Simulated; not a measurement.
Base system: PbS in the rock salt structure (space group Fm-3m, No. 225; a = 5.845 Å). Axes: x, y, z lie along the cube axes.

Level of theory: LDA (plane waves to 420 eV, PAW, no SOC).

For the base:

| Item | Result |
|---|---|
| Band gap | 0.06 eV |
| Shortest interatomic distance | 2.923 Å |

It is then changed as follows: uniaxial strain ε_zz = −0.50 %, all other strain components held at zero; the atoms relax in the strained cell.

**Question.** What happens to the energy relative to the base?

**Answer.** The energy goes up by 0.3 meV/atom.

**Question.** How does this affect the band gap?

**Answer.** The band gap narrows slightly, from 0.06 eV to 0.04 eV; it does not close.

Spin-orbit coupling, missing from the scalar runs, can matter with Pb. No phonon test of stability was made. All final runs are without spin polarisation. Both gaps are close to the width of the smearing, 0.05 eV. A small gap of PbS can be the functional's error rather than a property of the material.

The program is a code for electronic structure.
